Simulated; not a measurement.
Start of a relaxation of (InP)7/(BeTe)7 zinc blende (110) superlattice on InP:

```xyz
28
Lattice="4.2148 0.0000 0.0000 0.0000 5.9557 0.0000 0.0000 0.0000 28.2409" Properties=species:S:1:pos:R:3 pbc="T T T"
In     0.0000     0.0000     0.0000
P      2.1074     1.4889     0.0000
In     2.1074     2.9779     2.1074
P      0.0000     4.4668     2.1074
In     0.0000     0.0000     4.2148
P      2.1074     1.4889     4.2148
In     2.1074     2.9779     6.3221
P      0.0000     4.4668     6.3221
In     0.0000     0.0000     8.4295
P      2.1074     1.4889     8.4295
In     2.1074     2.9779    10.5369
P      0.0000     4.4668    10.5369
In     0.0000     0.0000    12.6442
P      2.1074     1.4889    12.6442
Be     2.1074     2.9779    14.6615
Te     0.0000     4.4668    14.6615
Be     0.0000     0.0000    16.5885
Te     2.1074     1.4889    16.5885
Be     2.1074     2.9779    18.5156
Te     0.0000     4.4668    18.5156
Be     0.0000     0.0000    20.4426
Te     2.1074     1.4889    20.4426
Be     2.1074     2.9779    22.3696
Te     0.0000     4.4668    22.3696
Be     0.0000     0.0000    24.2967
Te     2.1074     1.4889    24.2967
Be     2.1074     2.9779    26.2237
Te     0.0000     4.4668    26.2237
```

Method: PBE (plane waves to 420 eV, PAW). Spin–orbit coupling is left out. Its k-point mesh 6×4×1, Fermi–Dirac width 0.01 eV.

Held fixed: cell quantities a, b, angles; free forces relaxed under 0.02 eV/Å.

**Question.** What does it relax into, and how much energy is released?

**Answer.** The energy falls by 1.793 eV, and the end has space group Pmm2, which the start had and the run cannot lower.

```xyz
28
Lattice="4.2148 0.0000 0.0000 0.0000 5.9557 0.0000 0.0000 0.0000 28.4179" Properties=species:S:1:pos:R:3 pbc="T T T"
In     0.0000     0.2177     0.1411
P      2.1074     1.6886    -0.0578
In     2.1074     3.1274     2.1020
P      0.0000     4.6202     2.1771
In     0.0000     0.1651     4.2713
P      2.1074     1.6557     4.2383
In     2.1074     3.1338     6.3617
P      0.0000     4.6230     6.3617
In     0.0000     0.1651     8.4522
P      2.1074     1.6557     8.4852
In     2.1074     3.1274    10.6215
P      0.0000     4.6202    10.5464
In     0.0000     0.2177    12.5824
P      2.1074     1.6886    12.7813
Be     2.1074     2.8198    14.6069
Te     0.0000     4.2533    14.7533
Be     0.0000    -0.1436    16.6663
Te     2.1074     1.3033    16.6161
Be     2.1074     2.8212    18.5945
Te     0.0000     4.2837    18.6143
Be     0.0000    -0.1530    20.5707
Te     2.1074     1.3065    20.5707
Be     2.1074     2.8212    22.5470
Te     0.0000     4.2837    22.5272
Be     0.0000    -0.1436    24.4751
Te     2.1074     1.3033    24.5253
Be     2.1074     2.8198    26.5345
Te     0.0000     4.2533    26.3882
```
